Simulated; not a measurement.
```yaml
crystal:
  lattice:
    - [4.20910, 0.00000, 0.00000]
    - [-2.10455, 3.64519, 0.00000]
    - [0.00000, 0.00000, 62.06350]
  atoms:
    - { symbol: In, position: [0.00000, 0.00000, 0.00008] }
    - { symbol: P, position: [0.00000, 0.00000, 0.04176] }
    - { symbol: In, position: [0.66667, 0.33333, 0.05563] }
    - { symbol: P, position: [0.66667, 0.33333, 0.09720] }
    - { symbol: In, position: [0.33333, 0.66667, 0.11108] }
    - { symbol: P, position: [0.33333, 0.66667, 0.15265] }
    - { symbol: In, position: [0.00000, 0.00000, 0.16660] }
    - { symbol: P, position: [0.00000, 0.00000, 0.20829] }
    - { symbol: In, position: [0.33333, 0.66667, 0.22222] }
    - { symbol: P, position: [0.33333, 0.66667, 0.26388] }
    - { symbol: In, position: [0.00000, 0.00000, 0.27781] }
    - { symbol: P, position: [0.00000, 0.00000, 0.31948] }
    - { symbol: In, position: [0.33333, 0.66667, 0.33341] }
    - { symbol: P, position: [0.33333, 0.66667, 0.37509] }
    - { symbol: In, position: [0.00000, 0.00000, 0.38896] }
    - { symbol: P, position: [0.00000, 0.00000, 0.43053] }
    - { symbol: In, position: [0.66667, 0.33333, 0.44441] }
    - { symbol: P, position: [0.66667, 0.33333, 0.48598] }
    - { symbol: In, position: [0.33333, 0.66667, 0.49994] }
    - { symbol: P, position: [0.33333, 0.66667, 0.54162] }
    - { symbol: In, position: [0.66667, 0.33333, 0.55555] }
    - { symbol: P, position: [0.66667, 0.33333, 0.59722] }
    - { symbol: In, position: [0.33333, 0.66667, 0.61115] }
    - { symbol: P, position: [0.33333, 0.66667, 0.65281] }
    - { symbol: In, position: [0.66667, 0.33333, 0.66675] }
    - { symbol: P, position: [0.66667, 0.33333, 0.70843] }
    - { symbol: In, position: [0.33333, 0.66667, 0.72229] }
    - { symbol: P, position: [0.33333, 0.66667, 0.76386] }
    - { symbol: In, position: [0.00000, 0.00000, 0.77775] }
    - { symbol: P, position: [0.00000, 0.00000, 0.81931] }
    - { symbol: In, position: [0.66667, 0.33333, 0.83327] }
    - { symbol: P, position: [0.66667, 0.33333, 0.87495] }
    - { symbol: In, position: [0.00000, 0.00000, 0.88888] }
    - { symbol: P, position: [0.00000, 0.00000, 0.93055] }
    - { symbol: In, position: [0.66667, 0.33333, 0.94448] }
    - { symbol: P, position: [0.66667, 0.33333, 0.98615] }
```

All values below come from PBE (plane waves to 420 eV, PAW). Scalar-relativistic, without spin–orbit coupling; PBE gaps are too small against experiment. Its k-point mesh 9×9×1, Fermi–Dirac width 0.01 eV.

Q: Which polytype is this, and how does it compare with the cubic form?

A: InP 18R (hcchhh), stacking ACBABABACBCBCBACAC, hexagonality 67 %, space group R3m (a stacking that need not occur in nature); +3.6 meV/atom against 3C, layer spacing over a = 0.8192 (ideal 0.8165).
